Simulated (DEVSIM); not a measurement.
Structure: W/Ta2O5/p-Si capacitor, at 300 K.

```csv
layer (left to right),material,thickness (nm),Na (cm⁻³)
1,Ta2O5,11.0,-
2,Si,5200,1.2e16
```

Metal gate on the left, work function 4.6 eV. Fixed charge at the semiconductor interface 9.5e11 cm⁻² (in units of +e); no interface traps.

Constants are typed, rounded textbook-type inputs, not results; the design itself was drawn at random and stands for no fabricated device. Values at 300 K.

| parameter | Ta2O5 | Si |
|---|---|---|
| gap (eV) | 4.4 | 1.124 |
| affinity (eV) | 3.3 | 4.05 |
| permittivity | 24 | 11.7 |
| Nc (cm⁻³) | - | 2.86e19 |
| Nv (cm⁻³) | - | 3.1e19 |

DEVSIM, 1D Poisson equation in equilibrium, Boltzmann statistics, complete ionisation; no quantum confinement or tunnelling. Metal contacts follow the ideal Schottky-Mott rule: no Fermi-level pinning, no interface dipoles.

The interface trap density was swept, all else fixed.

| interface trap density (cm^-2 eV^-1) | threshold voltage (band bending 2φF) (V) | minimum of the low-frequency capacitance (μF/cm²) | flat-band voltage (V) |
|---|---|---|---|
| 0 | 0.30 | 0.0409 | -0.45 |
| 1e10 | 0.30 | 0.0424 | -0.45 |
| 1e11 | 0.30 | 0.0561 | -0.45 |
| 3e11 | 0.30 | 0.0859 | -0.46 |
| 1e12 | 0.31 | 0.183 | -0.50 |
| 2e12 | 0.32 | 0.305 | -0.55 |

From the first row to the last the threshold voltage (band bending 2φF) goes from 0.30 to 0.32. From the first row to the last the minimum of the low-frequency capacitance goes from 0.0409 to 0.305.
